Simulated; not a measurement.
Given:

```
AlSb
1.0
    0.00000     3.12932     3.12932
    3.12932     0.00000     3.12932
    3.12932     3.12932     0.00000
Al Sb
1 1
Direct
  0.00000   0.00000   0.00000
  0.75000   0.75000   0.75000
```

Computed with r2SCAN with spin-orbit coupling, rigid bands (plane waves, PAW). Condition of this run: hydrostatic pressure -2 GPa (the target of the relaxation). How the cell was made: cell and atoms relaxed with r2SCAN, then loaded as said.

**Question.** What conductivity effective mass do dilute electrons have at 300 K?

**Answer.** 0.31 mₑ.

**Question.** What conductivity effective mass do dilute holes have at 300 K?

**Answer.** 0.40 mₑ.

**Question.** And the band gap?

**Answer.** 1.35 eV at this level; semilocal functionals usually fall short of the measured gap.

Rigid bands, one relaxation time for all states, no polarons.
